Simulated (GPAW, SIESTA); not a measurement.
A GPAW input for a self-consistent single point of a (001) slab of TiAl (cut from a parent of space group no. 123; 4 atoms in the cell) (DFT PBE, plane waves, GPAW PAW datasets PBE (gpaw-data 1.0.1)):

```python
from ase import Atoms
from ase.units import GPa
from gpaw import GPAW

atoms = Atoms(['Ti', 'Ti', 'Al', 'Al'],
              cell=[[2.803841, 0.000000, 0.000000],
                    [0.000000, 2.803841, 0.000000],
                    [0.000000, 0.000000, 20.099600]],
              scaled_positions=[[0.500000, 0.500000, 0.348266],
                                [0.500000, 0.500000, 0.550578],
                                [0.000000, 0.000000, 0.449422],
                                [0.000000, 0.000000, 0.651734]],
              pbc=True)

calc = GPAW(mode={'name': 'pw', 'ecut': 850},
            xc='PBE',
            kpts={'size': (8, 8, 1), 'gamma': True},
            occupations={'name': 'fermi-dirac', 'width': 0.05},
            nbands=-8,
            convergence={'density': 1e-05},
            symmetry={'symmorphic': False, 'tolerance': 0.0005},
            maxiter=120,
            txt='-')

atoms.calc = calc

energy = atoms.get_potential_energy()
print('Energy (eV):', round(energy, 6))
forces = atoms.get_forces()
print('Forces (eV/Ang):')
print(forces.round(5))
stress = atoms.get_stress()
print('Stress (GPa, Voigt):', (stress / GPa).round(4))
```

**Question.** Give the SIESTA input for the same structure, mesh, smearing and functional.

**Answer.** One input that does it (others would too):

```
# files in the folder: Ti.psml Al.psml (PseudoDojo PBE standard)
SystemName  AlTi
SystemLabel AlTi

NumberOfAtoms                4
NumberOfSpecies              2
%block ChemicalSpeciesLabel
  1 22 Ti
  2 13 Al
%endblock ChemicalSpeciesLabel
LatticeConstant              1.0 Bohr
%block LatticeVectors
     5.298491587    0.000000000    0.000000000
     0.000000000    5.298491587    0.000000000
     0.000000000    0.000000000   37.982739215
%endblock LatticeVectors
AtomicCoordinatesFormat      Ang
%block AtomicCoordinatesAndAtomicSpecies
     1.401920500    1.401920500    7.000007294  1
     1.401920500    1.401920500   11.066397569  1
     0.000000000    0.000000000    9.033202431  2
     0.000000000    0.000000000   13.099592706  2
%endblock AtomicCoordinatesAndAtomicSpecies

XC.functional                GGA
XC.authors                   PBE
PAO.BasisSize                DZP
PAO.EnergyShift              0.01 Ry
MeshCutoff                   400 Ry
%block kgrid.MonkhorstPack
    8   0   0  0.0
    0   8   0  0.0
    0   0   1  0.0
%endblock kgrid.MonkhorstPack
OccupationFunction           FD
ElectronicTemperature        50.0 meV

MaxSCFIterations             150
SCF.Mixer.Method             Pulay
SCF.Mixer.Weight             0.25
SCF.Mixer.History            6
SCF.DM.Tolerance             1.0E-04
Diag.ParallelOverK           true
WriteForces                  true
Charge.Mulliken              end
```

Basis, cutoffs, solver keys and any potentials are the target program's own. This input uses DFT, GGA PBE, numerical atomic orbitals DZP, PseudoDojo PBE standard norm-conserving potentials (rewritten from UPF to PSML).

The starting cell comes from a database of computed structures (which also holds hypothetical and non-ambient phases and stackings), without a prior relaxation at this level. The slab is cut from that crystal, and its faces are unrelaxed. Its lattice was rescaled in the plane by a random factor within 2.5 % of one. For this run, on top of that: lattice scaled in the plane by 0.98.
